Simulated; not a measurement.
Base system: HgTe in the zinc blende structure (space group F-43m, No. 216; a = 6.510 Å). Axes: x, y, z lie along the cube axes.

Calculations: plane-wave PAW DFT at the PBEsol level (unnamed code 420 eV), scalar-relativistic without spin-orbit coupling.

For the base:

```
Property                         Value
-----------------------------  -------
Pressure                       0.0 GPa
Shortest interatomic distance  2.819 Å
Band gap                          zero
```

Modification: the cell is stretched by 2.50 % along z with no lateral relaxation; the atoms relax in the strained cell.

**Question.** What does the calculation give for the pressure after the change?

**Answer.** The pressure (mean of the normal stresses, compression positive) goes from zero to -1.0 GPa.

**Question.** How does this affect the energy relative to the base?

**Answer.** The energy increases by 3.5 meV/atom.

**Question.** What does the calculation give for the shortest interatomic distance after the change?

**Answer.** The shortest interatomic distance grows by 0.024 Å (2.819 Å → 2.843 Å).

**Question.** How does this affect the band gap?

**Answer.** The band gap remains zero.

The mesh was chosen for an insulator and is coarse for the gapless case. With Hg and Te present, leaving out spin-orbit coupling can change the band edges. Whether these cells are dynamically stable was not tested. The final runs are not spin-polarised. The zero gap of unstrained HgTe is a property of the material, which is a semimetal with inverted bands.
